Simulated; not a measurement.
Functionals compared on H on the 1x1 (111) surface of ScAl3 (cut with top plane 3 Al + Sc), one in a 1x1 cell, started at the site 'hollow Al-Al-Sc over Al at depth 4.9 Å', in the program (plane waves, PAW). The structure was relaxed with PBE; the other rows are single points on it, each with its references at the same level. Cutoff 420 eV (500 eV for r2SCAN).

Host crystal: ScAl3, a metal or without a clear band gap (PBE).

Slab: 17 atoms, 7.4 Å thick at the start under the adsorbate (thin: gaps and levels are the slab's own); k 6x6x1, smearing 0.1 eV, dipole-corrected; 8 atoms held, the rest relaxed; symmetry of the start imposed; no spin, no spin-orbit, no U, no dispersion correction. At the end the H sits in the hollow, 1.90 Å from two Al and 2.04 Å from one Sc. In PBE it is, or lies within 0.03 eV of, the lowest of the starts that converged. These notes are the PBE run's. Adsorption energies are against ½ H2(g). A negative adsorption energy means that the adsorbate is more stable on the surface than in its reference.

| functional | adsorption energy (eV) | work function of the top face (eV) | change of the work function (eV) | rough cost of the single point |
|---|---|---|---|---|
| PBE | -0.36 | 4.09 | -0.15 | – |
| RPBE | -0.24 | 3.99 | -0.16 | very roughly 60 core-seconds |
| r2SCAN | -0.42 | 4.13 | -0.19 | around 110 core-seconds (rough) |

The program is a quantum-chemistry and plane-wave code.
